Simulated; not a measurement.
Consider MgTe in the zinc blende structure (space group F-43m, No. 216; a = 6.4393 Å). Axes: x, y, z lie along the cube axes.

The values are results of PBEsol/PAW, spin-orbit coupling left out, not measurements.

Base values:

```
Property                                    Result
-----------------------------  -------------------
Valence-band top at Γ          0.00, 0.00, 0.00 eV
Shortest interatomic distance              2.788 Å
```

One thing is altered: compressive biaxial strain of 0.83 % in the plane normal to [111], as in epitaxy on a mismatched substrate; the out-of-plane cell vector and the atoms relax.

Problem. How does this affect the valence-band top at Γ?

Solution. The valence-band top at Γ (three highest levels, from the VBM) goes from 0.00, 0.00, 0.00 eV to 0.00, 0.00, -0.10 eV.

Problem. What does the calculation give for the shortest interatomic distance after the change?

Solution. The shortest interatomic distance shrinks by 0.0107 Å, from 2.788 Å to 2.778 Å.

Problem. What happens to the out-of-plane strain?

Solution. The out-of-plane strain is +0.70 %.

Spin-orbit coupling, missing from the scalar runs, can matter with Te. The levels and masses belong to the bands next to the band gap. No phonon test of stability was made.
